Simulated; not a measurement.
Consider these faces of hexagonal La2O3, relaxed from ideal cuts in 1x1 cells: (0001), (10-10), (11-20), (11-21).

The numbers are results of PBE (plane waves to 420 eV, PAW), not measurements.

Task: Order them by surface energy (lowest first) at the level PBE.

Result: (0001) (0.64 J/m²), (11-21) (0.92 J/m²), (11-20) (0.95 J/m²), (10-10) (1.30 J/m²)
